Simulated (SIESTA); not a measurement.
## Short convergence ladders for CoF2 (Cmm2, 6 atoms in the cell)

```
CELL_PARAMETERS angstrom
      4.62030     0.00000     0.00000
      0.00000     4.62030     0.00000
      0.00000     0.00000     3.18316
ATOMIC_POSITIONS crystal
  Co 0.00000 0.00000 0.01571
  Co 0.50000 0.50000 0.50000
  F  0.30434 0.30434 0.00000
  F  0.69566 0.69566 0.00000
  F  0.19566 0.80434 0.50000
  F  0.80434 0.19566 0.50000
```
Moments meant for the start (each program seeds them in its own way; μB, in the order of the atoms Co Co F F F F): 3.0 3.0 0.0 0.0 0.0 0.0.

Base method: LDA PW92, numerical atomic orbitals DZP, PseudoDojo LDA standard norm-conserving potentials (rewritten from UPF to PSML) (SIESTA).

Base settings: XC.functional = LDA; XC.authors = PW92; potentials = PseudoDojo LDA standard; PAO.BasisSize = DZP; PAO.EnergyShift = 0.01 Ry; MeshCutoff = 400 Ry; kgrid.MonkhorstPack = 3 3 4; OccupationFunction = FD; ElectronicTemperature = 0.01 eV; Spin = polarized.

Core times come from one kind of shared machine, to one figure; runs under 30 s give none.

**Shifted k-point meshes**

Only quantities that move along the ladder and can be compared are tabulated.

| kgrid.MonkhorstPack | free energy less the last step's (meV/atom) | pressure (GPa) | largest difference of a force vector from the last step's (eV/Å) | core time / last (rough) |
|---|---|---|---|---|
| 1 1 2 shifted by 0.5 0.5 0.5 | -30.46 | -9.84 | 0.150 | – |
| 2 2 3 shifted by 0.5 0.5 0.5 | 3.29 | -12.79 | 0.074 | – |
| 3 3 4 shifted by 0.5 0.5 0.5 | 0.91 | -12.93 | 0.003 | 0.1 |
| 4 4 5 shifted by 0.5 0.5 0.5 | 0.63 | -12.94 | 0.007 | 0.2 |
| 5 5 7 shifted by 0.5 0.5 0.5 | 0.08 | -12.96 | 0.002 | 0.3 |
| 6 6 9 shifted by 0.5 0.5 0.5 | -0.01 | -12.96 | 0.001 | 0.3 |
| 10 10 15 shifted by 0.5 0.5 0.5 | 0.00 | -12.96 | 0.000 | 1 |

Coarsest kgrid.MonkhorstPack that holds the pressure within 1 GPa of the last step, with all finer ones: 2 2 3 shifted by 0.5 0.5 0.5; the step before is off by 3.1 GPa.

Coarsest kgrid.MonkhorstPack that holds the forces within 0.01 eV/Å of the last step, with all finer ones: 3 3 4 shifted by 0.5 0.5 0.5, at about 0.1 of the last step's time; the step before is off by 0.074 eV/Å.

Coarsest kgrid.MonkhorstPack that holds the free energy within 5 meV/atom of the last step, with all finer ones: 2 2 3 shifted by 0.5 0.5 0.5; the step before is off by 30 meV/atom.

**The width of Gaussian smearing**

In this ladder: kgrid.MonkhorstPack = 5 5 7; OccupationFunction = MP; OccupationMPOrder = 0.

Narrow widths need finer meshes than wide ones, so the last steps can hold mesh noise.

Only quantities that move along the ladder and can be compared are tabulated; pressure and forces are left out.

| ElectronicTemperature | free energy less the last step's (meV/atom) | net moment (μB/atom) |
|---|---|---|
| 1 eV | -222.76 | 0.938 |
| 0.5 eV | -71.39 | 0.997 |
| 0.3 eV | -28.40 | 1.000 |
| 0.1 eV | 0.00 | 1.000 |

Widest ElectronicTemperature that holds the net moment within 0.05 μB/atom of the last step, with all finer ones: 0.5 eV; the step before is off by 0.062 μB/atom.

Widest ElectronicTemperature that holds the free energy within 5 meV/atom: not settled: the last two steps still differ by 28 meV/atom, over half the tolerance, so the ladder does not show it.

**The SCF threshold**

In this ladder: SCF.DM.Tolerance = default; SCF.DM.Converge = false; SCF.H.Converge = false; SCF.FreeE.Converge = true.

The mesh stays at the base's, so the ladder's end is converged at best in this setting alone.

Only quantities that move along the ladder and can be compared are tabulated.

```tsv
SCF.FreeE.Tolerance	free energy less the last step's (meV/atom)	pressure (GPa)	largest difference of a force vector from the last step's (eV/Å)
1.0E-01 eV	60.87	-12.72	0.740
1.0E-03 eV	1.31	-12.92	0.092
1.0E-05 eV	0.00	-12.93	0.001
1.0E-07 eV	0.00	-12.93	0.000
1.0E-10 eV	0.00	-12.93	0.000
```

Coarsest SCF.FreeE.Tolerance that holds the forces within 0.02 eV/Å of the last step, with all finer ones: 1.0E-05 eV; the step before is off by 0.092 eV/Å.

Coarsest SCF.FreeE.Tolerance that holds the free energy within 5 meV/atom of the last step, with all finer ones: 1.0E-03 eV; the step before is off by 61 meV/atom.

Coarsest SCF.FreeE.Tolerance that holds the pressure within 0.2 GPa of the last step, with all finer ones: 1.0E-03 eV; the step before is off by 0.22 GPa.

On the base run: the starting cell comes from a database of computed structures (which also holds hypothetical and non-ambient phases and stackings), without a prior relaxation at this level. Its lattice was rescaled by up to half a per cent. One atom was moved a little off its site on purpose. The magnetic order is ferromagnetic, as reached from the typed start, whereas real CoF2 orders antiferromagnetically; other orders were not searched systematically. Values carry the incompleteness of an atom-centred basis. In the base run, with a pressure of about -13 GPa the cell is away from its equilibrium volume at this level. Without a gap this mesh is coarse (it stands for a supercell whose shortest vector is 13 Å).

Left out of this page: 2 runs of the series outside the window shown, repeating another row's setting, or not comparable; 1 run of the series failed or unconverged.
